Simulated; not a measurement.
CdTe under load (space group P6_3mc), the program with PBEsol with spin-orbit coupling, rigid bands. Condition of this run: biaxial stress xx = yy = 1 GPa (compression positive) (the target of the relaxation). Band gap 0.40 eV, N_c = 3.38e17 cm⁻³ and N_v = 5.35e18 cm⁻³ at 300 K, conductivity masses along x (a = (4.52, 0.00, 0.00) Å; b = (-2.26, 3.92, 0.00) Å; c = (0.00, 0.00, 7.60) Å) of 0.0643 mₑ (electrons) and 0.268 mₑ (holes). Take k_BT = 0.02585 eV.

Problem. What thermal injection velocity √(2k_BT/πm) limits a ballistic channel along the direction named?

Solution. 2.12e7 cm/s for electrons and 1.04e7 cm/s for holes, a ratio of √(m_h/m_e) = 2.04, for dilute carriers.

Problem. Find the intrinsic carrier density and the intrinsic Fermi level.

Solution. n_i = √(N_c N_v) exp(−E_g/2k_BT) = 1.34e18 × exp(−7.74) = 5.9e14 cm⁻³. The level lies (k_BT/2) ln(N_v/N_c) = 36 meV from mid-gap (positive towards the conduction band). Each 0.1 eV added to the gap lowers n_i by a factor of 6.9.

Rigid bands with the computed gap; masses take one relaxation time for all states.
